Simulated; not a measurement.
```yaml
crystal:
  lattice:
    - [-3.22738, 3.32936, 3.32936]
    - [3.22738, -3.12539, 3.12539]
    - [3.22738, 3.12539, -3.12539]
  atoms:
    - { symbol: N, position: [0.55990, 0.56148, 0.56116] }
    - { symbol: N, position: [0.44010, 0.50159, 0.00126] }
    - { symbol: N, position: [0.49927, 0.00110, 0.93647] }
    - { symbol: N, position: [0.99927, 0.43647, 0.50110] }
    - { symbol: N, position: [0.94010, 0.50126, 0.00159] }
    - { symbol: N, position: [0.05990, 0.06116, 0.06148] }
    - { symbol: N, position: [0.00073, 0.93720, 0.50184] }
    - { symbol: N, position: [0.50073, 0.00184, 0.43720] }
    - { symbol: Si, position: [0.25000, 0.12666, 0.87666] }
    - { symbol: Si, position: [0.86975, 0.24303, 0.12400] }
    - { symbol: Si, position: [0.75000, 0.37666, 0.62666] }
    - { symbol: Si, position: [0.63025, 0.75425, 0.37329] }
    - { symbol: Si, position: [0.13025, 0.87329, 0.25425] }
    - { symbol: Si, position: [0.36975, 0.62400, 0.74303] }
```

No spin polarisation.

Method: PBEsol/PAW, without spin-orbit coupling. Settings: 6×6×6 k-points, 0.05 eV Fermi–Dirac smearing.

Problem. Predict the band gap.

Solution. 3.56 eV.

Problem. Estimate the pressure (mean of the normal stresses, compression positive).

Solution. 0.35 GPa.

Problem. What is the computed gap character?

Solution. Indirect, from the mesh point (1/3, 0, 1/3) in reciprocal-lattice coordinates → Γ–Y (40 % along).

The cells carry an imposed strain or load. No phonon test of stability was made. The cell was made from Si$_{3}$N$_{4}$ (space group I-43d, No. 220; not the α, β or spinel phase) by this change: tensor shear ε_yz = +3.16 %.
